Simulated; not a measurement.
Amorphous Si24O30C8N6H6, 74 atoms at 2.20 g/cm³, one PBE-relaxed geometry, zone centre. Methods: PBE, scalar-relativistic without spin-orbit coupling; r2SCAN, scalar-relativistic without spin-orbit coupling; HSE06, scalar-relativistic without spin-orbit coupling. Plane waves to 420 eV (r2SCAN 500 eV); exact exchange is cut at the cell's faces. At PBE the levels at both edges of the gap are localised (band-tail or defect states), and the nearest spread-out levels lie 2.4 eV apart at the zone centre. The higher rungs were started with moments on some atoms, which died out.

A CHGNet melt-quench gave the starting glass, which DFT then relaxed. O and N atoms were pushed apart under 1.9 Å during the dynamics, to hinder bonds among them. The hot cell started wider than the set density and was brought back towards it in steps. It is the lowest in DFT energy of 2 quenches. It is a model cell: composition and starting density were chosen by hand, and all elements were melted together. No dispersion term was used. Its density started from a set value of 2.20 and ended at 2.20 g/cm³. The simulated quench (nominally 710 K/ps over its main leg) is rapid and tends to freeze in more defects than a deposited or slowly cooled glass has. A cell of this size samples the disorder only roughly. The volume was held where the preparation left it and the shape relaxed, at a PBE pressure of -1.4 GPa (tension). Stress components on the final sampling reach 1.4 GPa.

The relaxation ran on the zone centre alone. At PBE the gap between localised states is 0.51 eV on a 2×2×2 Γ-centred mesh, and the spacing at the zone centre alone 0.51 eV.

What zone-centre spacing does r2SCAN give, roughly?

0.63 eV (+0.12 eV against PBE).

What zone-centre spacing does HSE06 give, roughly?

1.26 eV (+0.75 eV against PBE).

The highest filled and the lowest empty state spread over these numbers of atoms (participation numbers): PBE: 3.5 and 3.7; r2SCAN: 3.3 and 3.5; HSE06: 3.1 and 3.4.
